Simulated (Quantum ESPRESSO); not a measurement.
# Short convergence ladders for GaN (R3m, 2 atoms in the cell)

```
GaN
1.0
    1.59007    -0.91803     2.59658
    0.00000     1.83606     2.59658
   -1.59007    -0.91803     2.59658
Ga N
1 1
Direct
  0.00642   0.00642   0.00642
  0.25000   0.25000   0.25000
```

Base method: PBE, SSSP 1.1.2 efficiency (PBE) pseudopotentials (plane waves; Quantum ESPRESSO 7.5).

Base settings: ecutwfc = 70 Ry; ecutrho = 560 Ry; occupations = smearing; smearing = fermi-dirac; degauss = 0.00147 Ry; potentials = {Ga: Ga.pbe-dn-kjpaw_psl.1.0.0.UPF, N: N.pbe-n-radius_5.UPF}; K_POINTS = automatic 5 5 5 0 0 0; conv_thr = 1e-11 Ry.

The count of work is k-points × plane waves × bands × iterations; it is no time. Core times come from one kind of shared machine, to one figure; runs under 30 s give none.

**Shifted k-point meshes**

Only quantities that move along the ladder and can be compared are tabulated.

```csv
K_POINTS,free energy less the last step's (meV/atom),pressure (GPa),largest difference of a force vector from the last step's (eV/Å),count of work / last,core time / last (rough)
automatic 2 2 2 1 1 1,23.72,6.22,0.480,0.0013,–
automatic 4 4 4 1 1 1,-0.13,6.08,0.011,0.011,0.03
automatic 6 6 6 1 1 1,0.04,6.07,0.001,0.027,0.04
automatic 8 8 8 1 1 1,0.03,6.07,0.000,0.046,0.07
automatic 10 10 10 1 1 1,0.00,6.08,0.000,0.11,0.2
automatic 12 12 12 1 1 1,0.01,6.08,0.000,0.17,0.2
automatic 22 22 22 1 1 1,0.00,6.08,0.000,1.0,1
```

Coarsest K_POINTS that holds the forces within 0.005 eV/Å of the last step, with all finer ones: automatic 6 6 6 1 1 1, at 0.027 of the last step's count of work and about 0.04 of the last step's time; the step before is off by 0.011 eV/Å.

Coarsest K_POINTS that holds the pressure within 0.05 GPa of the last step, with all finer ones: automatic 4 4 4 1 1 1, at 0.011 of the last step's count of work and about 0.03 of the last step's time; the step before is off by 0.14 GPa.

Coarsest K_POINTS that holds the free energy within 2 meV/atom of the last step, with all finer ones: automatic 4 4 4 1 1 1, at 0.011 of the last step's count of work and about 0.03 of the last step's time; the step before is off by 24 meV/atom.

**The width of Fermi-Dirac smearing**

The mesh stays at the base's, so the ladder's end is converged at best in this setting alone.

Only quantities that move along the ladder and can be compared are tabulated.

| degauss | free energy less the last step's (meV/atom) | pressure (GPa) | largest difference of a force vector from the last step's (eV/Å) |
|---|---|---|---|
| 0.073499 Ry | -114.87 | 10.48 | 0.032 |
| 0.036749 Ry | -6.77 | 6.53 | 0.004 |
| 0.0147 Ry | -0.09 | 6.01 | 0.000 |
| 0.0073499 Ry | 0.00 | 5.99 | 0.000 |

Widest degauss that holds the forces within 0.01 eV/Å of the last step, with all finer ones: 0.036749 Ry; the step before is off by 0.032 eV/Å.

Widest degauss that holds the free energy within 2 meV/atom of the last step, with all finer ones: 0.0147 Ry; the step before is off by 6.8 meV/atom.

Widest degauss that holds the pressure within 0.1 GPa of the last step, with all finer ones: 0.0147 Ry; the step before is off by 0.54 GPa.

On the base run: the starting cell has typed, rounded lattice constants, without a prior relaxation at this level. Its lattice was rescaled by up to half a per cent. One atom was moved a little off its site on purpose. In the base run, with a pressure of about 6 GPa the cell is away from its equilibrium volume at this level.
